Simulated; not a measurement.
(Al,Mg,Si)N: Al₆MgN₈Si

A 32-atom cell of (Al,Mg,Si)N started in the wurtzite structure, site fractions Al 0.750, Mg 0.125, Si 0.125, short-range order -0.23 in the first shell of the mixed sites (0 is random, a negative value favours unlike neighbours), space group Cc at the end.

Values marked by level come from PBE (plane waves to 420 eV, PAW); HSE06 (plane waves to 420 eV, PAW). Geometries and values that name no level are of the first. Scalar-relativistic, without spin–orbit coupling; PBE gaps are too small against experiment. Its k-point mesh 4×4×4, Fermi–Dirac width 0.01 eV. HSE06 ran on meshes of its own (3×3×3); its edges and gaps are taken over the mesh and over extra points off it, mostly where PBE has its edges.

* **volume per atom**: 10.72 Å³
* **Al–N bonds**: 1.910 Å on average, from 1.844 to 1.976 (48)
* **Mg–N bonds**: 2.045 Å on average, from 2.040 to 2.050 (8)
* **N–Si bonds**: 1.795 Å on average, from 1.787 to 1.808 (8)
* **PBE gap over the mesh and listed points off it**: 3.76 eV
* **HSE06 gap (3×3×3 mesh)**: 5.11 eV

```
CELL_PARAMETERS angstrom
     -0.00824    -5.43730    -5.04044
     -0.00824     5.43730    -5.04044
      6.26778     0.00000     5.05071
ATOMIC_POSITIONS crystal
  Al 0.66329 0.33661 0.49713
  Al 0.29334 0.46351 0.25940
  Al 0.79061 0.95343 0.24051
  Mg 0.41678 0.08535 0.99905
  Al 0.54023 0.70984 0.75174
  Al 0.04331 0.20730 0.74838
  Al 0.17009 0.83141 0.50285
  Si 0.91657 0.58121 0.00043
  Al 0.20984 0.04023 0.25174
  Al 0.83661 0.16329 0.99713
  Al 0.33141 0.67009 0.00285
  Al 0.96351 0.79334 0.75940
  Si 0.08121 0.41657 0.50043
  Mg 0.58535 0.91678 0.49905
  Al 0.70730 0.54331 0.24838
  Al 0.45343 0.29061 0.74051
  N  0.47239 0.15892 0.49759
  N  0.09774 0.27542 0.26622
  N  0.60443 0.75875 0.22994
  N  0.21788 0.88392 0.00489
  N  0.33138 0.51417 0.73838
  N  0.87434 0.02319 0.76479
  N  0.98007 0.62949 0.50238
  N  0.73542 0.39964 0.99632
  N  0.52319 0.37434 0.26479
  N  0.12949 0.48007 0.00238
  N  0.65892 0.97239 0.99759
  N  0.25875 0.10443 0.72994
  N  0.38392 0.71788 0.50489
  N  0.89964 0.23542 0.49632
  N  0.01417 0.83138 0.23838
  N  0.77542 0.59774 0.76622
```
